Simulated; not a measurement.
Band offsets of GaN less AlN at a (001) junction, both in the zinc blende type (AlN and GaN held in this type, which need not be the stable form) on the lattice of AlN, plain interfaces, from a 13/5 superlattice relaxed at PBE. Every level ran on that geometry; hybrids on coarser meshes.

Values marked by level come from PBE (plane waves to 420 eV, PAW); HSE06 (plane waves to 420 eV, PAW). Geometries and values that name no level are of the first. Spin–orbit coupling is left out; PBE gaps are too small against experiment. Its k-point mesh 8×8×1, Fermi–Dirac width 0.01 eV. HSE06 ran on meshes of its own (6×6×5, 6×6×4, 5×5×1); its edges and gaps are taken over the mesh and over extra points off it, mostly where PBE has its edges.

| level | valence offset (eV) | conduction offset (eV) | alignment |
|---|---|---|---|
| PBE | +0.88 | -0.80 | type I |
| HSE06 edges, PBE line-up | ? | ? | ? |
| HSE06 | ? | ? | – |

Q: Complete the blanks.

A: 
- HSE06 edges, PBE line-up, valence offset (eV): +0.98
- HSE06 edges, PBE line-up, conduction offset (eV): -0.68
- HSE06 edges, PBE line-up, alignment: type I
- HSE06, valence offset (eV): +0.94
- HSE06, conduction offset (eV): -0.72

Against the last row, PBE's valence offset differs by -0.06 eV and its conduction offset by -0.08 eV (PBE less that row).
